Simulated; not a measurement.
Bond-angle distributions (per cent of the angles at each element, bins of 10°) of a relaxed model of amorphous Ge$_{7}$Sb$_{14}$Te$_{28}$ at 6.01 g/cm³. Computed with PBE, scalar-relativistic without spin-orbit coupling, PAW (unnamed code default set, large-core Te) (plane waves to 420 eV).

It comes from a melt-quench run on a machine-learned potential (CHGNet), relaxed afterwards by DFT. The hot cell started wider than the set density and was brought back towards it in steps. It is the lowest in DFT energy of 4 quenches. It is a model cell: composition and starting density were chosen by hand, and all elements were melted together. No dispersion term was used. A short ab initio anneal came between quench and relaxation. Its density started from a set value of 6.01 and ended at 6.01 g/cm³. The quench (nominally 40 K/ps over its main leg) was far faster than any real one, so the model tends to hold more defects than a real film. A cell of this size samples the disorder only roughly. The volume was held where the preparation left it and the shape relaxed, at a PBE pressure of 1.5 GPa. Stress components on the final sampling reach 1.5 GPa. On a 2×2×2 Γ-centred mesh force components of up to 0.37 eV/Å stay, since the relaxation ran on one k-point at (1/4, 1/4, 1/4).

Neighbours within Ge-Ge 2.85 Å, Ge-Sb 3.11 Å, Ge-Te 3.18 Å, Sb-Sb 3.34 Å, Sb-Te 3.42 Å, Te-Te 3.31 Å count as bonded.

```json
[
 {"angle (°)": "50-60", "at Ge": "0", "at Sb": "1", "at Te": "1"},
 {"angle (°)": "60-70", "at Ge": "0", "at Sb": "2", "at Te": "2"},
 {"angle (°)": "70-80", "at Ge": "3", "at Sb": "12", "at Te": "12"},
 {"angle (°)": "80-90", "at Ge": "17", "at Sb": "22", "at Te": "25"},
 {"angle (°)": "90-100", "at Ge": "33", "at Sb": "26", "at Te": "22"},
 {"angle (°)": "100-110", "at Ge": "31", "at Sb": "11", "at Te": "12"},
 {"angle (°)": "110-120", "at Ge": "3", "at Sb": "7", "at Te": "8"},
 {"angle (°)": "120-130", "at Ge": "0", "at Sb": "1", "at Te": "7"},
 {"angle (°)": "130-140", "at Ge": "3", "at Sb": "0", "at Te": "2"},
 {"angle (°)": "140-150", "at Ge": "0", "at Sb": "4", "at Te": "1"},
 {"angle (°)": "150-160", "at Ge": "3", "at Sb": "5", "at Te": "3"},
 {"angle (°)": "160-170", "at Ge": "8", "at Sb": "6", "at Te": "5"},
 {"angle (°)": "170-180", "at Ge": "0", "at Sb": "3", "at Te": "3"}
]
```

They go with these counts of neighbours within the cut-offs, cation contacts included: Ge mean 3.7, most often 4; Sb mean 4.6, most often 4; Te mean 3.4, most often 3.
